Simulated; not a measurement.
Base system: Ti in the hcp (Mg type) structure (space group P6_3/mmc, No. 194; relaxed with 0.1 eV smearing).

```
CELL_PARAMETERS angstrom
      2.93978     0.00000     0.00000
     -1.46989     2.54592     0.00000
      0.00000     0.00000     4.65400
ATOMIC_POSITIONS crystal
  Ti 0.66667 0.33333 0.75000
  Ti 0.33333 0.66667 0.25000
```

Cartesian axes are those of the cell as printed.

Method: PBE, PAW, cutoff 420 eV, no SOC.

Strains are applied to the cell and any free atomic positions relax.

One change was made to it. Results:

```tsv
quantity	base	after
energy relative to the base (free energy F)	0 meV/atom	+0.9 meV/atom
pressure (mean of the normal stresses, compression positive)	0.0 GPa	-1.1 GPa
```

**Question.** Which of these changes matches the shifts?
A. uniaxial strain ε_xx = −1.00 %
B. uniaxial strain ε_xx = +2.50 %
C. uniaxial strain ε_xx = +3.00 %
D. uniaxial strain ε_xx = −0.50 %
E. uniaxial strain ε_xx = +1.00 %

**Answer.** E, uniaxial strain ε_xx = +1.00 %. For comparison, the pressure in the other runs: uniaxial strain ε_xx = −1.00 % gives 1.1 GPa; uniaxial strain ε_xx = +3.00 % gives -3.1 GPa; uniaxial strain ε_xx = +2.50 % gives -2.6 GPa; uniaxial strain ε_xx = −0.50 % gives 0.6 GPa.

No phonon test of stability was made. All final runs are without spin polarisation.
